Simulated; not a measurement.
End structure of CH3 on the 1x1 (0001) surface of corundum (cut with top plane Al), one in a 1x1 cell, started at the site 'bridge O-O (span 2.6 Å)':

Host crystal: corundum, with a band gap (PBE, scalar-relativistic without spin-orbit coupling).

```yaml
crystal:
  lattice:
    - [4.80875, 0.00000, 0.00000]
    - [-2.40438, 4.16450, 0.00000]
    - [0.00000, 0.00000, 27.50000]
  atoms:
    - { symbol: Al, position: [0.66667, 0.33333, 0.37743] }
    - { symbol: O, position: [0.65631, 0.68187, 0.38078] }
    - { symbol: O, position: [0.31813, 0.97443, 0.38078] }
    - { symbol: O, position: [0.02557, 0.34369, 0.38078] }
    - { symbol: Al, position: [0.00000, 0.00000, 0.41229] }
    - { symbol: Al, position: [0.33333, 0.66667, 0.42276] }
    - { symbol: O, position: [0.31288, 0.31024, 0.45957] }
    - { symbol: O, position: [0.99736, 0.68712, 0.45957] }
    - { symbol: O, position: [0.68976, 0.00264, 0.45957] }
    - { symbol: Al, position: [0.66662, 0.33324, 0.49221] }
    - { symbol: Al, position: [0.99997, 0.99986, 0.50857] }
    - { symbol: O, position: [0.97771, 0.33468, 0.53980] }
    - { symbol: O, position: [0.66538, 0.64266, 0.53980] }
    - { symbol: O, position: [0.35719, 0.02221, 0.53979] }
    - { symbol: Al, position: [0.33358, 0.66669, 0.57677] }
    - { symbol: Al, position: [0.66687, 0.33322, 0.58698] }
    - { symbol: O, position: [0.64785, 0.99032, 0.61799] }
    - { symbol: O, position: [0.34288, 0.35218, 0.61796] }
    - { symbol: O, position: [0.00976, 0.65698, 0.61798] }
    - { symbol: Al, position: [0.00020, 0.99984, 0.63506] }
    - { symbol: C, position: [0.00289, 0.99967, 0.71322] }
    - { symbol: H, position: [0.22425, 0.99793, 0.72134] }
    - { symbol: H, position: [0.00477, 0.22203, 0.72206] }
    - { symbol: H, position: [0.78059, 0.77841, 0.72181] }
```

Set-up: 24 atoms, 6.7 Å thick at the start under the adsorbate (thin: gaps and levels are the slab's own); mesh 6x6x1; 0.01 eV smearing; dipole correction on; single point; no symmetry held, on the structure that PBE left; spin-polarised, ending with about 1.0 μB a cell; orders that need a larger cell were not tried, no spin-orbit, no U, no dispersion correction. The program's check for a lower electronic state was not made. At the end it is bonded to Al. In PBE it is, or lies within 0.03 eV of, the lowest of the starts that converged; the order may differ at this level.

A negative adsorption energy means that the adsorbate is more stable on the surface than in its reference.

Problem. What highest filled level below the top vacuum level does r2SCAN, at the PBE geometry and the start's symmetry give?

Solution. 5.10 eV

Problem. What is the computed gap of the slab on its k-mesh (r2SCAN, at the PBE geometry and the start's symmetry)?

Solution. 0.33 eV

Problem. Predict the change of the step from the bottom to the top vacuum level, against the clean slab from r2SCAN, at the PBE geometry and the start's symmetry.

Solution. -1.76 eV

Problem. What adsorption energy against CH4(g) − ½ H2(g) at the same level does r2SCAN, at the PBE geometry and the start's symmetry give?

Solution. 2.02 eV
